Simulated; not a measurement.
Step 6 of a relaxation of a melt-quenched model of amorphous Al28O47Ta2. It is a model cell: composition and starting density were chosen by hand, and all elements were melted together.

```
Al28Ta2O47
1.0
    9.20111    -0.04974     0.12548
   -0.04974     9.79659     0.06569
    0.12548     0.06569     9.50480
Al O Ta
28 47 2
Direct
  0.89360   0.25458   0.16460
  0.62522   0.37224   0.16551
  0.95104   0.75871   0.55970
  0.48206   0.46027   0.52037
  0.45926   0.04524   0.48814
  0.92377   0.04128   0.74400
  0.45972   0.35091   0.87927
  0.22353   0.86589   0.35995
  0.07154   0.52869   0.12069
  0.82238   0.48238   0.41975
  0.18694   0.41656   0.38898
  0.77951   0.81194   0.85017
  0.63984   0.74135   0.43574
  0.53288   0.92925   0.20561
  0.20443   0.63963   0.60445
  0.11019   0.24955   0.92343
  0.35243   0.19742   0.16384
  0.96645   0.54158   0.82950
  0.75232   0.04064   0.04064
  0.10649   0.00041   0.07491
  0.99067   0.30294   0.61689
  0.77551   0.67101   0.09367
  0.23220   0.72191   0.91722
  0.28627   0.18674   0.68514
  0.49662   0.66955   0.73609
  0.62879   0.26157   0.63365
  0.14067   0.12409   0.38606
  0.55202   0.01788   0.83069
  0.22785   0.13996   0.04092
  0.44485   0.07942   0.27672
  0.02347   0.61823   0.66933
  0.80853   0.66142   0.47100
  0.26741   0.00363   0.47389
  0.28267   0.49990   0.52211
  0.37235   0.80024   0.26104
  0.79237   0.84525   0.03311
  0.59357   0.91102   0.45792
  0.15116   0.86029   0.98282
  0.85638   0.16663   0.61550
  0.62003   0.74122   0.24353
  0.09214   0.11417   0.78918
  0.68794   0.41638   0.54962
  0.75690   0.02201   0.84459
  0.92138   0.61049   0.19139
  0.22452   0.53683   0.23674
  0.51642   0.64682   0.54485
  0.43450   0.28799   0.58206
  0.11184   0.58104   0.94437
  0.41889   0.04215   0.69140
  0.62365   0.54537   0.09318
  0.58100   0.22024   0.81295
  0.23273   0.26528   0.29740
  0.27867   0.30523   0.83023
  0.50620   0.49733   0.78071
  0.13407   0.75021   0.47388
  0.78349   0.38004   0.27361
  0.91990   0.85857   0.72030
  0.94630   0.16776   0.33305
  0.12269   0.97866   0.25962
  0.54315   0.99235   0.02239
  0.90230   0.91315   0.46638
  0.81593   0.63142   0.89476
  0.62566   0.14826   0.48907
  0.38415   0.66197   0.01171
  0.72198   0.00299   0.23267
  0.94653   0.09914   0.05026
  0.03364   0.35416   0.07601
  0.59550   0.81655   0.78702
  0.45304   0.33184   0.07308
  0.99870   0.42317   0.46491
  0.49791   0.46146   0.32068
  0.15139   0.22712   0.54949
  0.98325   0.36529   0.79186
  0.30458   0.71229   0.74106
  0.72088   0.22994   0.08359
  0.44000   0.61591   0.19086
  0.78863   0.05256   0.41037
```

The numbers are results of PBE, scalar-relativistic without spin-orbit coupling (plane waves to 420 eV, PAW), not measurements. Sampling: the zone centre alone; Fermi-Dirac width 0.02 eV; no spin polarisation.

Problem. What forces act on the atoms?

Solution. 
```tsv
atom	Fx	Fy	Fz
Al1	0.00	0.04	-0.04
Al2	-0.02	0.02	-0.01
Al3	-0.01	-0.02	0.01
Al4	0.03	0.08	-0.05
Al5	-0.04	-0.02	0.08
Al6	0.01	0.07	-0.05
Al7	-0.03	0.00	0.00
Al8	0.03	0.00	-0.04
Al9	-0.04	0.02	-0.02
Al10	-0.04	0.00	0.01
Al11	0.06	0.04	0.04
Al12	-0.01	-0.03	0.05
Al13	-0.01	-0.11	-0.03
Al14	0.00	0.03	-0.03
Al15	0.01	-0.02	0.04
Al16	-0.02	0.01	0.00
Al17	0.02	-0.02	0.00
Al18	-0.02	0.03	0.02
Al19	0.01	-0.01	-0.04
Al20	0.02	-0.02	0.01
Al21	-0.02	-0.03	0.05
Al22	0.05	0.00	0.00
Al23	0.01	-0.03	-0.02
Al24	-0.01	0.01	-0.01
Al25	0.00	-0.02	0.03
Al26	-0.05	-0.08	0.07
Al27	-0.02	-0.02	-0.02
Al28	0.02	0.01	0.00
O29	0.03	-0.01	0.01
O30	0.01	0.00	-0.02
O31	0.02	0.00	-0.01
O32	0.00	0.05	0.00
O33	0.01	-0.02	0.00
O34	0.01	0.03	-0.03
O35	-0.01	0.02	0.01
O36	-0.03	-0.04	-0.02
O37	-0.05	-0.03	0.03
O38	-0.02	0.03	-0.01
O39	0.03	-0.02	-0.04
O40	0.04	0.05	0.00
O41	-0.05	0.02	0.01
O42	0.04	0.02	-0.05
O43	0.02	0.01	0.02
O44	0.01	-0.02	-0.01
O45	-0.02	0.04	-0.04
O46	0.00	0.04	-0.01
O47	-0.04	-0.02	0.05
O48	0.02	0.00	0.01
O49	0.00	-0.01	-0.01
O50	-0.05	-0.03	0.00
O51	-0.02	0.02	0.02
O52	-0.01	-0.04	-0.03
O53	0.01	-0.02	0.01
O54	0.04	0.05	0.02
O55	0.03	0.02	-0.03
O56	0.00	-0.05	0.00
O57	-0.01	0.00	-0.05
O58	0.00	-0.02	0.09
O59	0.01	-0.01	-0.01
O60	-0.03	-0.02	0.01
O61	0.12	-0.17	0.10
O62	0.00	-0.01	0.00
O63	-0.02	0.02	0.00
O64	-0.04	0.03	-0.07
O65	0.00	0.06	-0.04
O66	-0.01	-0.01	0.02
O67	0.01	0.02	-0.02
O68	-0.01	0.00	-0.02
O69	0.00	-0.02	0.02
O70	0.00	-0.04	-0.01
O71	0.01	-0.03	0.01
O72	0.00	-0.03	0.01
O73	0.01	-0.01	0.00
O74	0.00	0.00	-0.02
O75	0.00	0.01	0.02
Ta76	-0.06	-0.15	0.07
Ta77	0.06	0.35	-0.05
```
(forces in eV/Å)
